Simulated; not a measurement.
Start of a relaxation of BN 10H (hcchhhhhcc) (a stacking that need not occur in nature):

```
CELL_PARAMETERS angstrom
      2.56305     0.00000     0.00000
     -1.28153     2.21967     0.00000
      0.00000     0.00000    20.92722
ATOMIC_POSITIONS crystal
  B  0.00000 0.00000 0.00000
  N  0.00000 0.00000 0.07500
  B  0.66667 0.33334 0.10000
  N  0.66667 0.33334 0.17500
  B  0.33333 0.66667 0.20000
  N  0.33333 0.66667 0.27500
  B  0.00000 0.00000 0.30000
  N  0.00000 0.00000 0.37500
  B  0.33333 0.66667 0.40000
  N  0.33333 0.66667 0.47500
  B  0.00000 0.00000 0.50000
  N  0.00000 0.00000 0.57500
  B  0.33333 0.66667 0.60000
  N  0.33333 0.66667 0.67500
  B  0.00000 0.00000 0.70000
  N  0.00000 0.00000 0.77500
  B  0.33333 0.66667 0.80000
  N  0.33333 0.66667 0.87500
  B  0.66667 0.33334 0.90000
  N  0.66667 0.33334 0.97500
```

Level of theory: PBE (plane waves to 420 eV, PAW). Spin–orbit coupling is left out. Its k-point mesh 9×9×2, Fermi–Dirac width 0.01 eV.

Held fixed: nothing of the cell; free forces relaxed under 0.01 eV/Å.

### Question
What does it relax into, and how much energy is released?

### Answer
The energy falls by 0.020 eV, and the end has space group P3m1, which the start had and the run cannot lower.

```
CELL_PARAMETERS angstrom
      2.55782     0.00000     0.00000
     -1.27891     2.21513     0.00000
      0.00000     0.00000    21.04405
ATOMIC_POSITIONS crystal
  B  0.00000 0.00000 0.99989
  N  0.00000 0.00000 0.07513
  B  0.66667 0.33333 0.10008
  N  0.66667 0.33333 0.17469
  B  0.33333 0.66667 0.19952
  N  0.33333 0.66667 0.27416
  B  0.00000 0.00000 0.29920
  N  0.00000 0.00000 0.37442
  B  0.33333 0.66667 0.39960
  N  0.33333 0.66667 0.47476
  B  0.00000 0.00000 0.49995
  N  0.00000 0.00000 0.57511
  B  0.33333 0.66667 0.60030
  N  0.33333 0.66667 0.67546
  B  0.00000 0.00000 0.70065
  N  0.00000 0.00000 0.77582
  B  0.33333 0.66667 0.80079
  N  0.33333 0.66667 0.87539
  B  0.66667 0.33333 0.90023
  N  0.66667 0.33333 0.97486
```
